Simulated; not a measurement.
Base system: Ba in the bcc (W type) structure (space group Im-3m, No. 229; a = 4.8819 Å; relaxed with 0.1 eV smearing). Axes: x, y, z lie along the cube axes.

It is then changed as follows: a pure shear with ε_yz = ε_zy = -0.0060; the atoms relax in the strained cell.

Levels (PAW): PBEsol (420 eV, no spin-orbit coupling); r2SCAN (500 eV, without spin-orbit coupling).

The geometry is relaxed with PBEsol.

```
Item               Value
---------------  -------
PBEsol pressure  0.0 GPa
```

Q: How does going to r2SCAN change the pressure?

A: The pressure goes from zero to 1.1 GPa.

Single points use the geometry relaxed with PBEsol. Their cutoffs differ, which shifts pressures a little. No phonon test of stability was made.
